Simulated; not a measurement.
Seebeck coefficient (μV/K, mean over directions) of n-type puckered monolayer As (black-phosphorus type, Pmna) against carrier density, the program with HSE06, rigid bands. Computed gap 1.39 eV; densities at which minority carriers matter at this gap, or further valleys turn the trend, are left out. Conductivity mass 0.44 mₑ (harmonic mean over directions), N_c = 5.9e12 cm⁻² at 300 K.

| electron density | 300 K | 500 K | 800 K |
|---|---|---|---|
| 1.8e10 cm⁻² | -674 | -751 | -837 |
| 1.8e11 cm⁻² | -476 | -552 | … |
| 5.5e11 cm⁻² | -381 | -458 | -545 |
| 1.8e12 cm⁻² | … | -356 | -442 |
| 5.5e12 cm⁻² | -187 | -266 | -350 |
| 1.8e13 cm⁻² | … | -183 | -255 |
| 5.5e13 cm⁻² | -88 | -129 | -176 |
| 1.8e14 cm⁻² | -46 | -68 | -97 |

### Question
Some entries are withheld; supply them.

### Answer

- 1.8e11 cm⁻², 800 K: -639
- 1.8e12 cm⁻², 300 K: -278
- 1.8e13 cm⁻², 300 K: -107

Rigid bands with a gap fixed in temperature, one relaxation time for all states, no polarons or phonon drag, and whether or not such doping can be reached. Spin-orbit coupling is left out. Geometry: cell and atoms relaxed with PBE.
